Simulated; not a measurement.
A run: CsPbCl3 with a change (tensor shear ε_xy = +0.33 %); PBE (PAW, no spin-orbit coupling).

Input:

Input:
```yaml
crystal:
  lattice:
    - [5.7356070051, 0.0189275031, 0]
    - [0.0189275031, 5.7356070051, 0]
    - [0, 0, 5.7356070051]
  atoms:
    - { symbol: Cs, position: [0, 0, 0] }
    - { symbol: Pb, position: [0.5, 0.5, 0.5] }
    - { symbol: Cl, position: [0.5, 0, 0.5] }
    - { symbol: Cl, position: [0, 0.5, 0.5] }
    - { symbol: Cl, position: [0.5, 0.5, 0] }
basis: { ecutwfc: 420, ecutrho_ratio: 4, xc_grid: 2, fft_grid_basis: typed }
kpoints: { mp_grid: { grid: [6, 6, 6] } }
hamiltonian:
  xc: pbe
  dispersion: none
  pseudopotentials: { kind: paw }
scf: { occupations: { method: fermi_dirac, width: 0.05 }, convergence: { dr2_threshold: 0.0000000005 } }
relax: { f_tol: 0.005, max_steps: 50 }
output: { forces: true, stress: true }
checkpoint: { write: state.ck, write_every: 1000 }
```

Output (explanatory and most iteration lines left out):

```
Relaxation: its limit of steps is 50 (relax.max_steps)
Pseudopotential: Cs, paw, valence charge 9
Pseudopotential: Pb, paw, valence charge 14
Pseudopotential: Cl, paw, valence charge 7
Crystal: 5 atoms, lattice volume = 188.683 Å³
Basis set: ecut = 420 eV, 3743 PW (Γ), exchange–correlation on 80×80×80 points (8 copies of the dense FFT grid, shifted against one another)
Bands: 27, of which v1, the nominal top of the filled ones, is band 22 counted from 1 (21 counted from 0)
Symmetry: 8 space group operations
Space group: Cmmm (ITA 65), of the structure as read, at distance tolerance 5.7e-5 Å
k-points: 52 of 216
Functional: x = pbe(κ = 0.804, μ = 0.2195149727645171), c = pbe(β = 0.06672455060314922)
SCF iter   1: F=—  HF=-20823.341966 eV  |F-HF|=—  |Δ(HF+E_count)|=         —  Δρ=5.24e-4  dr2=3.06e-4  ethr=1.77e-3  ⟨swp⟩=7.5  Hψ=7235  notcnv=0
SCF iter   2: F=—  HF=-20823.341114 eV  |F-HF|=—  |Δ(HF+E_count)|=   8.52e-4  Δρ=1.98e-4  dr2=4.46e-5  ethr=6.95e-7  ⟨swp⟩=3.0  Hψ=3401  notcnv=0  defer=13
SCF 1 converged in 7 iterations: F = -20823.341217 eV  dr2 = 1.66e-10
relax step   1: F+E_penalty+E_count = -20823.34121665 eV  Δ(F+E_penalty+E_count) = +0.000e0 eV  max|allowed force component| = 7.794e-29 eV/Å  Δτ_max = 0.0000 Å  (7 SCF iters, accepted)
SCF converged after 7 iterations
Free energy (F): -20823.341217 eV
Internal energy: -20823.341217 eV  (E = F + TS)
E sigma→0 (E₀):  -20823.341217 eV
Fermi energy:    4.183389 eV
--- Forces (eV/Å), atoms counted from 1 ---
  atom   1  Cs    -0.00000000    -0.00000000     0.00000000
  atom   2  Pb     0.00000000    -0.00000000     0.00000000
  atom   3  Cl     0.00000000    -0.00000000     0.00000000
  atom   4  Cl     0.00000000     0.00000000     0.00000000
  atom   5  Cl     0.00000000     0.00000000     0.00000000
--- Stress (GPa, compression-positive) ---
       -0.000043      -0.034026       0.000000
       -0.034026      -0.000043       0.000000
        0.000000       0.000000       0.000066
  P = ⅓ Tr σ = -0.0000 GPa (-0.000 kbar)
--- Relaxed structure (1 steps of the walk, 1 accepted, 0 SCFs on fresh bases) ---
  atoms:
    - { symbol: Cs, position: [0.0, 0.0, 0.0] }
    - { symbol: Pb, position: [0.49999999999999994, 0.49999999999999994, 0.5] }
    - { symbol: Cl, position: [0.5, -2.168404344971009e-19, 0.5] }
    - { symbol: Cl, position: [-2.168404344971009e-19, 0.5, 0.5] }
    - { symbol: Cl, position: [0.49999999999999994, 0.49999999999999994, 0.0] }
```

With Pb present, leaving out spin-orbit coupling can change the band edges. The cells carry an imposed strain or load. Whether these cells are dynamically stable was not tested. The cell was made from CsPbCl$_{3}$ in the cubic perovskite structure (space group Pm-3m, No. 221) by this change: tensor shear ε_xy = +0.33 %. Many cubic perovskites are stable only at high temperature; tilts and polar distortions were not tested. This is not the structure that CsPbCl3 has at room temperature and ambient pressure.
